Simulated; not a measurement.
# A computed series for hypothetical R-3m LuCuSe2: element substitutions

Start from LuCuSe2 (space group R-3m, No. 166; a hypothetical phase, not in the database extracts checked).

```cif
data_CuLuSe2
_chemical_formula_sum 'Lu1 Cu1 Se2'
_space_group_name_H-M_alt 'P 1'
_space_group_IT_number 1
_cell_length_a 6.54362
_cell_length_b 6.54362
_cell_length_c 6.54362
_cell_angle_alpha 35.287
_cell_angle_beta 35.287
_cell_angle_gamma 35.287
loop_
_space_group_symop_operation_xyz
  'x, y, z'
loop_
_atom_site_label
_atom_site_type_symbol
_atom_site_fract_x
_atom_site_fract_y
_atom_site_fract_z
_atom_site_occupancy
Lu1 Lu 0.00000 0.00000 0.00000 1
Cu1 Cu 0.50000 0.50000 0.50000 1
Se1 Se 0.24550 0.24550 0.24550 1
Se2 Se 0.75450 0.75450 0.75450 1
```

Each row replaces one element on all its sites; cell and atoms are relaxed.

Computed with r2SCAN, without spin-orbit coupling.

```json
[
 {"change": "base", "shortest interatomic distance": "2.710 Å", "band gap": "1.28 eV"},
 {"change": "Lu → Hf", "shortest interatomic distance": "2.656 Å", "band gap": "zero"},
 {"change": "Cu → Co", "shortest interatomic distance": "2.653 Å", "band gap": "___"},
 {"change": "Se → Ge", "shortest interatomic distance": "2.495 Å", "band gap": "zero"},
 {"change": "Cu → Hg", "shortest interatomic distance": "___", "band gap": "zero"}
]
```

Some entries are withheld; estimate them.


- Cu → Co, band gap: 1.21 eV
- Cu → Hg, shortest interatomic distance: 2.809 Å

The magnetic state is the one reached from the starting moments; the real material's order can differ, and small cells can't hold many antiferromagnetic ones. No phonon test of stability was made. As relaxed here, HfCuSe2, LuCoSe2, LuCuGe2 and LuHgSe2 are hypothetical phases, not in the database extracts checked. The gap of LuCoSe2 joins edges of opposite spin (a spin-flip gap). Spin-polarised in the final run: LuCoSe2 (ferromagnetic, with one Co per cell); the other runs are not. An odd electron count without spin: HfCuSe2 and LuHgSe2. LuCuGe2 changed shape or symmetry markedly on relaxing and may have left the parent's structure type. HfCuSe2 has a high density of states at the Fermi level and may be magnetic at this level.
